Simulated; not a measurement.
**What Mo → Hg does to MoTe2**

Base system: MoTe2 in the 2H-MoS2 type structure (space group P6_3/mmc, No. 194; a = 3.4966 Å, c = 13.6958 Å; layered, stacked along the Cartesian z axis).

Perturbation: full substitution Mo → Hg, then cell and atoms are relaxed.

Method: PBE-D3(BJ)/PAW, no spin-orbit coupling. Settings: 13×13×4 k-points, 0.05 eV Fermi–Dirac smearing, for the changed cell.

The volume per atom goes up by 4.26 Å³, from 24.17 Å³ to 28.43 Å³ and the density goes up by 0.83 g/cm³ to 8.87 g/cm³. The lattice parameter a increases by 0.532 Å (3.497 Å → 4.029 Å) and the c/a ratio drops by 0.906 (3.917 → 3.011). The space group stays P6_3/mmc (No. 194) and the shortest interatomic distance goes up by 0.2894 Å (2.716 Å → 3.006 Å). The band gap changes from 0.60 eV to zero.

Final structure:

```yaml
crystal:
  lattice:
    - [4.02897, 0.00000, 0.00000]
    - [-2.01448, 3.48919, 0.00000]
    - [0.00000, 0.00000, 12.13275]
  atoms:
    - { symbol: Hg, position: [0.33333, 0.66667, 0.75000] }
    - { symbol: Hg, position: [0.66667, 0.33333, 0.25000] }
    - { symbol: Te, position: [0.33333, 0.66667, 0.09313] }
    - { symbol: Te, position: [0.66667, 0.33333, 0.59313] }
    - { symbol: Te, position: [0.66667, 0.33333, 0.90687] }
    - { symbol: Te, position: [0.33333, 0.66667, 0.40687] }
```

Spin-orbit coupling, missing from the scalar runs, can matter with Te. No phonon test of stability was made. As relaxed here, HgTe2 is a hypothetical phase, not in the database extracts checked. The final runs are not spin-polarised. HgTe2 changed shape or symmetry markedly on relaxing and may have left the parent's structure type. The D3 term's C6 switches between coordination references near this geometry, which can add small steps to energies.
